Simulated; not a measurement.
## O on the 1x1 (110) surface of bcc W, one in a 2x1 cell, started at the site 'bridge W-W (span 3.2 Å)'

Computed with PBE (plane waves to 420 eV, PAW).

Set-up: 9 atoms, 6.6 Å thick at the start under the adsorbate (thin: gaps and levels are the slab's own); mesh 6x12x1; 0.1 eV smearing; dipole correction on; 4 atoms held, the rest relaxed; start symmetry kept, larger cells not searched; no spin, no spin-orbit, no U, no dispersion correction. At the end its two nearest W atoms are equally far, with two more W farther off across the site. In PBE this state lies 0.49 eV over the lowest of the starts that converged ('hollow W-W-W').

| Item | Value |
|---|---|
| adsorption energy against ½ O2(g) | -84.4 kcal/mol |
| work function of the top face | 4.94 eV |
| change of the work function | 0.12 eV |
| change of the step from the bottom to the top vacuum level, against the clean slab | 0.12 eV |
| energy released by relaxation | 1.65 eV |
| height of the binding atom over the mean of the host atoms within 0.3 Å of the top one | 1.164 Å |
| two nearest host atoms of the binding atom | W at 2.01 Å, W at 2.01 Å |
| largest move of a host atom | 0.10 Å |
| cost | about 4 core-minutes (a rough figure) |

A negative adsorption energy means that the adsorbate is more stable on the surface than in its reference.
